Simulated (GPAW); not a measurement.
**Sensitivity of a calculation on BN (P6_3/mmc, 8 atoms in the cell) to its settings**

```
BN
1.0
    2.33662     0.00000     0.00000
   -1.16831     2.02357     0.00000
    0.00000     0.00000    10.09169
B N
4 4
Cartesian
  0.00000   1.34905   1.72568
  1.16831   0.67452   6.77152
  1.16831   0.67452   8.36601
  0.00000   1.34905   3.32017
  0.00000   1.34905   6.07116
  1.16831   0.67452   1.02532
  1.16831   0.67452   4.02053
  0.00000   1.34905   9.06637
```

Base run A: PBEsol, GPAW PAW datasets PBEsol (made by gpaw-setup) run with GPAW, self-consistent single point.

Its settings: mode = pw; ecut = 900 eV; xc = PBEsol; kpts = 11 11 3; mesh shift (steps) = 0 0 0; occupations.name = methfessel-paxton; occupations.width = 0.05 eV; occupations.order = 1; nbands = -14; symmetry.symmorphic = false; symmetry.tolerance = 0.0005; maxiter = 100.

The starting cell was generated: these elements placed on a structure prototype, without a prior relaxation; it need not be a known phase or ordering of this composition. In the base run, forces exceed 1 eV/Å. The run gives no clean gap (levels at the Fermi energy touch, overlap or are partly filled at this smearing), which alone does not show that the compound is a metal.

ΔF is the free energy per atom less that of run A. A dash stands where there is no value to compare (another energy zero or no entropy term, no result, no spin, no clean gap, or a mesh too coarse for one). Absolute energies have different zeros for different potentials, functionals, Hubbard and dispersion terms and are not compared across them.

Runs D sample the zone with one or two k-points, far too few for so small a cell.

Run A gave: largest force (eV/Å) 7.329; k-points 32.

Runs:
- B: occupations.width: 0.05 eV → 0.3 eV
- C: xc: PBEsol → revPBE; dispersion: default → d3bj; potentials: GPAW PAW datasets revPBE (gpaw-data 1.0.1) [revPBE-D3(BJ)]
- D: kpts: 11 11 3 → 2 2 1
- E: occupations.width: 0.05 eV → 0.8 eV
- F: mixer.beta: default → 0.05; mixer.weight: default → 100
- G: convergence.forces: default → 1e-05 eV/Å
- H: convergence.density: default → 0.01 e/electron; convergence.energy: default → 0.05 eV/electron; convergence.eigenstates: default → 0.0004

Q: What does run C change against A?

A: The largest force goes from 7.329 to 7.253 eV/Å.

```
run  ΔF (meV/atom)  largest force (eV/Å)  k-points
---  -------------  --------------------  --------
A             0.00                 7.329        32
B             0.31                 7.317        32
C                –                 7.253        32
D            379.9                 1.320         2
E            -1.81                 7.159        32
F             0.00                 7.329        32
G             0.00                 7.330        32
H            -1.20                 7.273        32
```
